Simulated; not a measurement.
**A self-consistent single point of a (110) slab of Zn (cut from a parent of space group no. 194; 10 atoms in the cell) with the unnamed code**

Method: PBE, PAW files (plane waves; the unnamed code).

Input as run:

Unnamed-code input:
```yaml
crystal:
  lattice:
    - [4.82832700, 0.00000000, 0.00000000]
    - [0.00000000, 4.48654500, 0.00000000]
    - [0.00000000, 0.00000000, 21.22870000]
  atoms:
    - { symbol: Zn, position: [0.75000000, 0.75980400, 0.37684800] }
    - { symbol: Zn, position: [0.25000000, 0.09313700, 0.37684800] }
    - { symbol: Zn, position: [0.75000000, 0.25980400, 0.43842100] }
    - { symbol: Zn, position: [0.25000000, 0.59313700, 0.43842100] }
    - { symbol: Zn, position: [0.75000000, 0.75980400, 0.49999800] }
    - { symbol: Zn, position: [0.25000000, 0.09313700, 0.49999800] }
    - { symbol: Zn, position: [0.75000000, 0.25980400, 0.56157500] }
    - { symbol: Zn, position: [0.25000000, 0.59313700, 0.56157500] }
    - { symbol: Zn, position: [0.75000000, 0.75980400, 0.62315200] }
    - { symbol: Zn, position: [0.25000000, 0.09313700, 0.62315200] }
basis:
  ecutwfc: 420.0
kpoints:
  mp_grid: { grid: [5, 5, 1] }
hamiltonian:
  xc: pbe
  pseudopotentials: { paw: { folder: ./paw }, kind: paw }
scf:
  occupations: { method: cold, width: 0.1 }
output:
  forces: true
  eigenvalues: true
  stress: true
```

Output (repeated stretches shortened):

```
WARN the atoms were moved onto the symmetric positions of the space group found under crystal.symmetry.tolerance 1.0e-5 (fractional …
WARN dft: RAYON_NUM_THREADS=1 ignored (pool sized by the plan → 1); use --threads N
Pseudopotentials: kind: paw
Pseudopotential: Zn, paw, valence charge 12
Crystal: 10 atoms, lattice volume = 459.867 Å³
Basis set: ecut = 420 eV, 8913 PW (Γ), exchange–correlation on 72×60×288 points (8 copies of the dense FFT grid, shifted against one another)
Bands: 72, of which v1, the nominal top of the filled ones, is band 60 counted from 1 (59 counted from 0)
Symmetry: 8 space group operations
Space group: Pmma (ITA 51), of the structure as read, at distance tolerance 7.7e-5 Å
k-points: 9 of 25
Initial density: superposition of atomic densities (neutral atoms: chi_scale 0, normalization atom)
Initial wavefunctions: pseudopotential atomic-orbital guess
Eigensolver: davidson
Functional: x = pbe(κ = 0.804, μ = 0.2195149727645171), c = pbe(β = 0.06672455060314922)
iter 1 solved again at ethr=3.05e-3 eV; its pass at ethr=3.10e-3 eV (dr2=3.66e0 eV) is discarded
SCF iter   1: F=—  HF=-33188.563991 eV  |F-HF|=—  |Δ(HF+E_count)|=         —  Δρ=2.99e-2  dr2=3.68e0  ethr=3.05e-3  ⟨swp⟩=1.2  Hψ=5097  notcnv=0
all-band conjugate gradients solve this SCF's bands
preconditioner: auto → LDOS
SCF iter   2: F=—  HF=-33190.720390 eV  |F-HF|=—  |Δ(HF+E_count)|=    2.16e0  S|Δr|=    0.00e0  Δρ=5.71e-2  dr2=7.37e0  ethr=3.05e-3  ⟨swp⟩=3.7  Hψ=1984  notcnv=0  defer=6  recentre
SCF iter   3: F=—  HF=-33187.638975 eV  |F-HF|=—  |Δ(HF+E_count)|=    3.08e0  S|Δr|=    0.00e0  Δρ=7.17e-3  dr2=2.61e-1  ethr=3.05e-3  ⟨swp⟩=2.1  Hψ=1348  notcnv=0  defer=48
SCF iter   4: F=—  HF=-33187.556903 eV  |F-HF|=—  |Δ(HF+E_count)|=   8.21e-2  S|Δr|=    0.00e0  Δρ=2.54e-3  dr2=2.15e-2  ethr=2.17e-4  ⟨swp⟩=2.0  Hψ=1339  notcnv=0  defer=48
SCF iter   5: F=—  HF=-33187.560008 eV  |F-HF|=—  |Δ(HF+E_count)|=   3.10e-3  S|Δr|=    0.00e0  Δρ=1.41e-3  dr2=7.26e-3  ethr=1.79e-5  ⟨swp⟩=2.0  Hψ=1124  notcnv=0  defer=48
SCF iter   6: F=—  HF=-33187.558105 eV  |F-HF|=—  |Δ(HF+E_count)|=   1.90e-3  S|Δr|=    0.00e0  Δρ=5.09e-4  dr2=8.81e-4  ethr=6.05e-6  ⟨swp⟩=2.0  Hψ=1131  notcnv=0  defer=48
SCF iter   7: F=—  HF=-33187.558030 eV  |F-HF|=—  |Δ(HF+E_count)|=   7.42e-5  S|Δr|=    0.00e0  Δρ=9.94e-5  dr2=1.23e-4  ethr=7.34e-7  ⟨swp⟩=2.0  Hψ=1136  notcnv=0  defer=48
SCF iter   8: F=—  HF=-33187.558054 eV  |F-HF|=—  |Δ(HF+E_count)|=   2.34e-5  S|Δr|=    0.00e0  Δρ=4.75e-5  dr2=1.17e-5  ethr=1.03e-7  ⟨swp⟩=2.0  Hψ=1054  notcnv=0  defer=48
SCF iter   9: F=—  HF=-33187.558088 eV  |F-HF|=—  |Δ(HF+E_count)|=   3.45e-5  S|Δr|=    0.00e0  Δρ=1.57e-5  dr2=7.83e-7  ethr=9.77e-9  ⟨swp⟩=2.0  Hψ=1133  notcnv=0  defer=48
SCF iter  10: F=-33187.558089 eV  HF=-33187.558089 eV  |F-HF|=3.98e-7  |Δ(HF+E_count)|=   4.57e-7  S|Δr|=    0.00e0  Δρ=4.92e-6  dr2=7.85e-8  ethr=8.33e-11  ⟨swp⟩=13.9  Hψ=4336  notcnv=0
SCF 1 converged in 10 iterations: F = -33187.558089 eV  dr2 = 7.85e-8
SCF converged after 10 iterations
Stability not checked (fill_not_monotonic)
Free energy (F): -33187.558089 eV
Harris-Foulkes:  -33187.558089 eV  (|F-HF|=3.98e-7)
Internal energy: -33187.556733 eV  (E = F + TS)
E sigma→0 (E₀):  -33187.557637 eV
Entropy (-TS):   -0.001357 eV (-0.136 meV/atom)
Fermi energy:    0.738592 eV
Step filling:    the computed levels leave a gap of 0.0456 eV = 0.5 smearing widths
--- Per-component energies (eV) ---
  E_band       = -719.970171
  E_kinetic    = 1469.497994
  E_local      = -120088.331408  (includes V_loc(G=0)·N_el)
  E_nonlocal   = 8171.620671
  E_hartree    = 57201.787940
  E_xc         = -782.191657
  E_vxc        = -507.151528  (∫ρ·V_xc dr)
  E_paw        = -18958.408129  (= ΣΔE_a)
  E_vpaw       = -4169.195620  (= ΣTr[D̂ρ^β])
  E_aug_tail   = -0.002399  (compensation charges beyond the density's cutoff)
  E_ewald      = 39798.470256
  E_smearing   = -0.001357  (= −TS)
  E_closure    = -0.000000  (closes the sum)
  Σ components = -33187.558089   (vs F -33187.558089, Δ=0.00e0)
--- Forces (eV/Å), atoms counted from 1 ---
  atom   1  Zn     0.00000000     0.26437248    -0.18522655
  atom   2  Zn     0.00000000    -0.26437248    -0.18522655
  atom   3  Zn     0.00000000     0.21389496    -0.64477426
  atom   4  Zn     0.00000000    -0.21389496    -0.64477426
  atom   5  Zn     0.00000000     0.05166720     0.00000000
  atom   6  Zn     0.00000000    -0.05166720     0.00000000
  atom   7  Zn     0.00000000     0.21389496     0.64477426
  atom   8  Zn     0.00000000    -0.21389496     0.64477426
  atom   9  Zn     0.00000000     0.26437248     0.18522655
  atom  10  Zn     0.00000000    -0.26437248     0.18522655
  max |Σ_I F_I| component: 1.11e-16 eV/Å
--- Stress (GPa, compression-positive) ---
       -1.365821       0.000000       0.000000
        0.000000       0.666113       0.000000
        0.000000       0.000000       1.849010
  P = ⅓ Tr σ = 0.3831 GPa (3.831 kbar)
  The stress holds the Pulay correction. Without it, at fixed plane waves, as pw.x and ABINIT print it: P = 0.3390 GPa
--- Band table (eV; the first three rows and the last of 9) ---
  k-point 0: bands = ["-9.3175", "-7.6582", "-7.5366", "-7.4751", "-7.3664", "-7.3565", "-7.2039", "-7.1836", "-7.1465", "-7.1330", "-7.0363", "-6.9710", "-6.9545", "-6.9115", "-6.8896", "-6.8504", "-6.8316", "-6.8195", "-6.7421", "-6.7208", [...]
  k-point 1: bands = ["-9.0181", "-7.5846", "-7.5535", "-7.4371", "-7.3841", "-7.3638", "-7.3380", "-7.2533", "-7.1597", "-7.0980", "-7.0894", "-6.9591", "-6.8853", "-6.8539", "-6.8522", "-6.8279", "-6.8189", "-6.8069", "-6.7965", "-6.7629", [...]
  k-point 2: bands = ["-8.1963", "-7.5677", "-7.5321", "-7.5019", "-7.4173", "-7.3507", "-7.3161", "-7.2977", "-7.2150", "-7.1378", "-7.0886", "-7.0560", "-6.9055", "-6.8826", "-6.8526", "-6.8446", "-6.8237", "-6.7901", "-6.7897", "-6.7847", [...]
  k-point 8: bands = ["-7.6617", "-7.5698", "-7.5233", "-7.5165", "-7.3955", "-7.3498", "-7.3029", "-7.2445", "-7.2314", "-7.2240", "-7.1626", "-7.1257", "-6.9912", "-6.9775", "-6.9427", "-6.9083", "-6.8962", "-6.8672", "-6.8154", "-6.7736", [...]
```

The run converged in 10 iterations.

The starting cell comes from a database of computed structures (which also holds hypothetical and non-ambient phases and stackings), without a prior relaxation at this level. The slab is cut from that crystal, and its faces are unrelaxed. Its lattice was rescaled in the plane by a random factor within 2.5 % of one.
